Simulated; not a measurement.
## Several settings converged on CdHgSe₂ (R3m, 4 atoms in the cell)

```xyz
4
Lattice="2.1704 1.2531 7.0811 -2.1704 1.2531 7.0811 0.0000 -2.5062 7.0811" Properties=species:S:1:pos:R:3 pbc="T T T"
Cd     0.0000     0.0000    10.6786
Hg     0.0000     0.0000    21.2400
Se     0.0000     0.0000    18.5708
Se     0.0000     0.0000     7.9789
```

Base method: PBEsol, default PAW files made with PBE (plane waves).

Base settings: basis.ecutwfc = 420 eV; kpoints.mp_grid.grid = 8 8 8; hamiltonian.xc = pbesol; hamiltonian.pseudopotentials = {kind: paw} (the program's default PAW files); scf.occupations.method = gaussian; scf.occupations.width = 0.1 eV.

The count of work is k-points × plane waves × bands × iterations; it is no time. Core times come from one kind of shared machine, to one figure; runs under 30 s give none.

**Shifted k-point meshes**

In this ladder: kpoints.mp_grid.shift = 0.5 0.5 0.5.

Only quantities that move along the ladder and can be compared are tabulated.

```csv
kpoints.mp_grid.grid,free energy less the last step's (meV/atom),pressure (GPa),largest difference of a force vector from the last step's (eV/Å),count of work / last
2 2 2,255.24,1.16,0.542,0.0034
4 4 4,14.57,-0.55,0.034,0.015
6 6 6,1.80,-0.68,0.003,0.042
8 8 8,0.36,-0.69,0.001,0.090
10 10 10,0.09,-0.70,0.000,0.21
19 19 19,0.00,-0.70,0.000,1.0
```

Coarsest kpoints.mp_grid.grid that holds the pressure within 0.2 GPa of the last step, with all finer ones: 4 4 4, at 0.015 of the last step's count of work; the step before is off by 1.9 GPa.

Coarsest kpoints.mp_grid.grid that holds the free energy within 1 meV/atom of the last step, with all finer ones: 8 8 8, at 0.090 of the last step's count of work; the step before is off by 1.8 meV/atom.

Coarsest kpoints.mp_grid.grid that holds the forces within 0.02 eV/Å of the last step, with all finer ones: 6 6 6, at 0.042 of the last step's count of work; the step before is off by 0.034 eV/Å.

**The k-point mesh at a smearing width of 0.3 eV**

In this ladder: scf.occupations.width = 0.3 eV.

Only quantities that move along the ladder and can be compared are tabulated.

| kpoints.mp_grid.grid | free energy less the last step's (meV/atom) | pressure (GPa) | largest difference of a force vector from the last step's (eV/Å) | count of work / last | core time / last (rough) |
|---|---|---|---|---|---|
| 3 3 3 | 56.11 | -0.10 | 0.106 | 0.0082 | – |
| 5 5 5 | 4.06 | -0.63 | 0.012 | 0.030 | – |
| 7 7 7 | 0.45 | -0.68 | 0.002 | 0.070 | – |
| 10 10 10 | 0.01 | -0.69 | 0.000 | 0.24 | 0.3 |
| 14 14 14 | 0.00 | -0.69 | 0.000 | 0.59 | 0.7 |
| 17 17 17 | 0.00 | -0.69 | 0.000 | 1.0 | 1 |

Coarsest kpoints.mp_grid.grid that holds the pressure within 0.1 GPa of the last step, with all finer ones: 5 5 5, at 0.030 of the last step's count of work; the step before is off by 0.59 GPa.

Coarsest kpoints.mp_grid.grid that holds the free energy within 2 meV/atom of the last step, with all finer ones: 7 7 7, at 0.070 of the last step's count of work; the step before is off by 4.1 meV/atom.

Coarsest kpoints.mp_grid.grid that holds the forces within 0.01 eV/Å of the last step, with all finer ones: 7 7 7, at 0.070 of the last step's count of work; the step before is off by 0.012 eV/Å.

**The width of cold smearing**

In this ladder: kpoints.mp_grid.grid = 13 13 13; scf.occupations.method = cold.

Narrow widths need finer meshes than wide ones, so the last steps can hold mesh noise.

Only quantities that move along the ladder and can be compared are tabulated; pressure and forces are left out, as mesh noise rules them at narrow widths.

```tsv
scf.occupations.width	free energy less the last step's (meV/atom)	core time / last (rough)
0.5 eV	96.62	5
0.3 eV	28.12	3
0.1 eV	4.57	2
0.02 eV	0.00	1
0.01 eV	0.00	1
```

Widest scf.occupations.width that holds the free energy within 0.5 meV/atom of the last step, with all finer ones: 0.02 eV; the step before is off by 4.6 meV/atom.

On the base run: the starting cell comes from a database of computed structures (which also holds hypothetical and non-ambient phases and stackings), without a prior relaxation at this level. Its lattice was rescaled by up to half a per cent. One atom was moved a little off its site on purpose. The program's pressure includes its estimate of the finite-basis (Pulay) stress. The run gives no clean gap (levels at the Fermi energy touch, overlap or are partly filled at this smearing), which alone does not show that the compound is a metal.

Left out of this page: 1 run of the series unsound by tests on forces, stress, charge or solver warnings.

Keys are those of the program.
